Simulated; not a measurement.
Start from TaN (space group P-6m2, No. 187; a = 2.936 Å, c = 2.885 Å). Axes: x lies along a and z along c of the hexagonal cell.

Level of theory: r2SCAN, PAW, cutoff 500 eV, scalar-relativistic without spin-orbit coupling, earlier PAW set.

Base values:

```
Quantity                         Value
-----------------------------  -------
Pressure                       0.0 GPa
Shortest interatomic distance  2.226 Å
Band gap                          zero
```

It is then changed as follows: uniaxial strain ε_zz = +3.29 %, all other strain components held at zero; the atoms relax in the strained cell.

Problem. Estimate the effect on the pressure.

Solution. The pressure (mean of the normal stresses, compression positive) goes from zero to -11.4 GPa.

Problem. What happens to the energy relative to the base?

Solution. The energy goes up by 29 meV/atom.

Problem. Predict the new shortest interatomic distance.

Solution. The shortest interatomic distance rises by 0.031 Å to 2.257 Å.

Problem. How does this affect the band gap?

Solution. The band gap stays zero.

The mesh was chosen for an insulator and is coarse for the gapless case. With Ta present, leaving out spin-orbit coupling can change the band edges. Stability against distortions was not tested. The final runs are not spin-polarised. This is not the structure that TaN has at room temperature and ambient pressure. TaN in this structure is a semimetal, so the zero gap is expected.
